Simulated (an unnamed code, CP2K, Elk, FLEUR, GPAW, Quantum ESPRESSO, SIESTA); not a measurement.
One structure in several programs: FeAs2 (P1, 6 atoms in the cell)

Self-consistent single point, at a second geometry (lattice scaled by 0.98). First geometry:

```
FeAs2
1.0
    5.24610     0.00000     0.00000
    0.00000     5.96022     0.00000
    0.00000     0.00000     2.87388
Fe As
2 4
Direct
  0.00479   0.99521   0.00285
  0.48401   0.49974   0.49724
  0.18626   0.36282   0.98356
  0.82684   0.63988   0.00411
  0.67441   0.14630   0.49333
  0.32370   0.85606   0.51892
```

Shared settings, as the unnamed code writes them: kpoints.mp_grid.grid = 3 3 5; scf.occupations.method = fermi_dirac; scf.occupations.width = 0.01 eV. Potentials and cutoffs stand in the table.

```tsv
code	model	ΔF from the first geometry (meV/atom)	pressure (GPa)	largest force (eV/Å)	gap on the mesh (eV)	cutoff
GPAW	LDA (Perdew-Wang 92), GPAW PAW datasets LDA (gpaw-data 1.0.1)	-3.2	4.72	2.146	0.390	850 eV
Elk	LDA (PW92), all-electron FP-LAPW, Elk's shipped species files, LAPW+lo basis	-16.8	–	–	0.395	rgkmax 7.5
CP2K	LDA (Pade form), GPW, DZVP-MOLOPT-SR-GTH basis, GTH-PADE potentials (GTH_POTENTIALS)	-3.4	4.69	2.162	0.403	grid 600 Ry
FLEUR	LDA (Perdew-Zunger), all-electron FLAPW (FLEUR), scalar-relativistic valence	-3.1	–	2.112	0.399	Kmax 4.1 1/bohr
Quantum ESPRESSO	LDA (PZ), PSlibrary ultrasoft (LDA) pseudopotentials	0.4	5.49	2.203	0.429	55 Ry
unnamed code	LDA (PW92), default PAW files made with PBE	-7.1	3.90	2.095	0.405	420 eV
SIESTA	LDA PW92, numerical atomic orbitals DZP, PseudoDojo LDA standard norm-conserving potentials (rewritten from UPF to PSML)	29.4	11.45	2.355	0.325	grid 350 Ry
```

Size of the force on each atom (eV/Å): Sizes of forces hide their directions.

```csv
code,Fe1,Fe2,As3,As4,As5,As6
GPAW,1.007,2.146,1.590,0.586,0.927,0.679
CP2K,1.016,2.162,1.607,0.583,0.907,0.663
FLEUR,0.995,2.112,1.527,0.622,0.940,0.687
Quantum ESPRESSO,1.038,2.203,1.632,0.614,0.960,0.712
unnamed code,0.986,2.095,1.518,0.596,0.937,0.692
SIESTA,1.131,2.355,1.850,0.831,0.947,0.594
```

A dash marks a value that a program does not give, or that is left out as unsure.

Gaps are read on the mesh.

The spread over the programs that give each value: ΔF from the first geometry within 46.2 meV/atom; pressure within 7.55 GPa; largest force within 0.260 eV/Å; gap on the mesh within 0.104 eV.

CP2K and SIESTA use small atom-centred bases, whose incompleteness enters pressures, forces and empty levels differently from a plane-wave cutoff. Elk and FLEUR treat all electrons, but the usual bases taken here (sphere radii, linearisation, local orbitals, empty states) were not tested for convergence, so the values are no reference for the others. The unnamed code's pressure is given at a fixed set of plane waves, as the other plane-wave codes print theirs; with its correction for the finite basis it is 4.00 GPa. The same LDA comes in different parametrisations, which differ slightly. In the pressure, SIESTA (by 6.72) lies more than 1 GPa from the median of the plane-wave programs. In the force vectors, SIESTA (by 0.352) lies more than 0.08 eV/Å from the median of the plane-wave programs.

The starting cell comes from a database of computed structures (which also holds hypothetical and non-ambient phases and stackings), without a prior relaxation at this level. Its atoms were displaced at random from the sites of space group no. 58. For this run, on top of that: lattice scaled by 0.98.

Keys are those of the unnamed code.
